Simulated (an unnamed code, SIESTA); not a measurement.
An unnamed-code input for a self-consistent single point of BPO₄ (P1, 6 atoms in the cell) (DFT, PBEsol, plane waves, PAW files made with PBE):

Unnamed-code input:
```yaml
crystal:
  lattice:
    - [-2.130002, 2.130002, 3.262593]
    - [2.130002, -2.130002, 3.262593]
    - [2.130002, 2.130002, -3.262593]
  atoms:
    - { symbol: B, position: [0.259080, 0.743170, 0.491730] }
    - { symbol: P, position: [-0.021030, -0.017144, -0.036704] }
    - { symbol: O, position: [0.274586, 0.395863, 0.423655] }
    - { symbol: O, position: [0.621649, 0.018318, 0.896574] }
    - { symbol: O, position: [0.984585, 0.868274, 0.604478] }
    - { symbol: O, position: [0.131130, 0.741520, 0.120268] }
kpoints:
  mp_grid: { grid: [6, 6, 6] }
hamiltonian:
  xc: pbesol
  pseudopotentials: { paw: { folder: ./paw }, kind: paw }
scf:
  occupations: { method: fixed }
output:
  forces: true
  eigenvalues: true
  stress: true
```

Problem. Translate this input to SIESTA.

Solution. This is the input that was run; spellings and numerical settings could be chosen otherwise.

```
# files in the folder: B.psml P.psml O.psml (PseudoDojo PBEsol standard)
SystemName  BPO4
SystemLabel bpo4

NumberOfAtoms                6
NumberOfSpecies              3
%block ChemicalSpeciesLabel
  1 5 B
  2 15 P
  3 8 O
%endblock ChemicalSpeciesLabel
LatticeConstant              1.0 Ang
%block LatticeVectors
    -2.130002000    2.130002000    3.262593000
     2.130002000   -2.130002000    3.262593000
     2.130002000    2.130002000   -3.262593000
%endblock LatticeVectors
AtomicCoordinatesFormat      Fractional
%block AtomicCoordinatesAndAtomicSpecies
     0.259080000    0.743170000    0.491730000  1
    -0.021030000   -0.017144000   -0.036704000  2
     0.274586000    0.395863000    0.423655000  3
     0.621649000    0.018318000    0.896574000  3
     0.984585000    0.868274000    0.604478000  3
     0.131130000    0.741520000    0.120268000  3
%endblock AtomicCoordinatesAndAtomicSpecies

XC.functional                GGA
XC.authors                   PBEsol
PAO.BasisSize                DZP
PAO.EnergyShift              0.005 Ry
MeshCutoff                   400 Ry
%block kgrid.MonkhorstPack
    6   0   0  0.0
    0   6   0  0.0
    0   0   6  0.0
%endblock kgrid.MonkhorstPack
OccupationFunction           FD
ElectronicTemperature        10 K

MaxSCFIterations             150
SCF.Mixer.Method             Broyden
SCF.Mixer.Weight             0.2
SCF.Mixer.History            8
SCF.DM.Tolerance             1.0E-05
Diag.ParallelOverK           true
WriteForces                  true
```

Basis, cutoffs, solver keys and any potentials are the target program's own. This input uses DFT, GGA PBEsol, numerical atomic orbitals DZP, PseudoDojo PBEsol standard norm-conserving potentials (rewritten from UPF to PSML).

The starting cell comes from a database of computed structures (which also holds hypothetical and non-ambient phases and stackings), without a prior relaxation at this level. Its lattice was rescaled by a random factor within 2.5 % of one. For this run, on top of that: atoms moved at random.
